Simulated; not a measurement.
## NiAl (Pm-3m): the defect Ni vacancy + Ni vacancy + Ni on the Al site (V_Ni+V_Ni+Ni_Al)

These are PBE, PAW (plane waves to 420 eV) values and carry that method's errors. Set-up: 54-site cell; 4×4×4 shifted k-points; start: the Ni site; Ni 2.89 Å away; Al 2.51 Å away; no Hubbard U; not converged in cell size; the relaxation kept the symmetry of the starting site; relaxed from one start, so a lower configuration may exist.

Neighbours after relaxation, in Å: of the emptied site: Al 2.32, Al 2.33, Al 2.33, Ni 2.41, Al 2.42, Al 2.45, Al 2.45, Al 2.49 (the shell may go on); of the emptied site: Al 2.32, Al 2.33, Al 2.33, Ni 2.41, Al 2.42, Al 2.45, Al 2.45, Al 2.49 (the shell may go on); of the Ni atom: Ni 2.57, Ni 2.57, Ni 2.57, Ni 2.57, Al 2.59, Al 2.59, Ni 2.61, Ni 2.61 (the shell may go on).

Formation energies E_f are those of the neutral cell. Chemical conditions: Al-rich (Δμ(Al) = -0.45 eV, Δμ(Ni) = -0.86 eV, bounded by Al3Ni2 (P-3m1); only phases computed here count, gases as isolated molecules at 0 K); Ni-rich (Δμ(Al) = -1.02 eV, Δμ(Ni) = -0.29 eV, bounded by Al3Ni5 (Cmmm); only phases computed here count, gases as isolated molecules at 0 K). Reference phases: Al: fcc Al, Ni: fcc Ni, ferromagnetic.

```tsv
charge	moment (μB)	point group	largest move off a lattice site (Å)	E_f, Al-rich (eV)	E_f, Ni-rich (eV)
0	not spin-polarised	C2v	0.24	2.05	2.05
```

Point groups are those of the whole cell at tolerances of 0.03 and 0.1 Å ("near" where only the looser one holds); none is given for unsettled states.

All states together cost very roughly 50 core-minutes.
